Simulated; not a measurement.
Start from BeSe in the zinc blende structure (space group F-43m, No. 216; a = 5.0816 Å). Axes: x, y, z lie along the cube axes.

Structures relaxed with the program, LDA, PAW, cutoff 420 eV, no spin-orbit coupling.

Base:

Simulated powder pattern, Cu Kα1, λ = 1.54056 Å (kinematic, ideal powder, no thermal factors, no anomalous dispersion; the 14 strongest lines at most, above 2 %, up to 2θ = 90°):

```csv
2θ (°),I/Imax (%),hkl
30.44,100,(111)
35.30,42,(200)
50.77,40,(220)
60.36,41,(311)
63.35,10,(222)
74.65,6.3,(400)
82.71,17,(331)
85.36,13,(420)
```

After one change:

Simulated powder pattern, Cu Kα1, λ = 1.54056 Å (kinematic, ideal powder, no thermal factors, no anomalous dispersion; the 14 strongest lines at most, above 2 %, up to 2θ = 90°):

| 2θ (°) | I/Imax (%) |
|---|---|
| 30.39 | 34 |
| 30.55 | 100 |
| 35.38 | 57 |
| 50.79 | 27 |
| 51.00 | 26 |
| 60.35 | 14 |
| 60.54 | 27 |
| 60.63 | 14 |
| 63.60 | 10 |
| 74.85 | 8.5 |
| 82.62 | 5.7 |
| 83.13 | 11 |
| 85.43 | 9.0 |
| 85.76 | 8.9 |

Question: Name the change that was made.
A. biaxial strain +2.08 %, plane normal [111], relaxed out of plane
B. biaxial strain −0.42 %, plane normal [111], relaxed out of plane
C. biaxial strain +0.42 %, plane normal [111], relaxed out of plane
D. biaxial strain +2.50 %, plane normal [111], relaxed out of plane

Answer: B, biaxial strain −0.42 %, plane normal [111], relaxed out of plane. Its volume per atom is 16.29 Å³ against 16.40 Å³, and its space group is R3m (No. 160).

Whether these cells are dynamically stable was not tested.
